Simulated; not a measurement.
Base system: MgO in the rock salt structure (space group Fm-3m, No. 225).

```
MgO
1.0
    0.00000     2.10379     2.10379
    2.10379     0.00000     2.10379
    2.10379     2.10379     0.00000
O Mg
1 1
Direct
  0.00000   0.00000   0.00000
  0.50000   0.50000   0.50000
```

Level of theory: plane-wave PAW DFT at the r2SCAN level (unnamed code 500 eV), without spin-orbit coupling, earlier PAW set.

Before the change:

```
Quantity               Result
-------------  --------------
Electron mass  0.36 mₑ (at Γ)
Band gap              5.68 eV
```

Modification: every lattice vector is stretched by 2.68 %, atoms relaxed at fixed cell.

**Question.** What does the calculation give for the electron mass, band gap and energy relative to the base after the change?

**Answer.** The electron mass (principal values) goes from 0.36 mₑ (at Γ) to 0.34 mₑ (at Γ); the band gap decreases by 0.77 eV (5.68 eV → 4.91 eV); the energy rises by 29 meV/atom.

The base cell is relaxed; only the changed cell carries an imposed strain. Masses are band curvatures over ±0.01 Å⁻¹ around the edge. One number stands for values within 4 % of each other. No phonon test of stability was made.
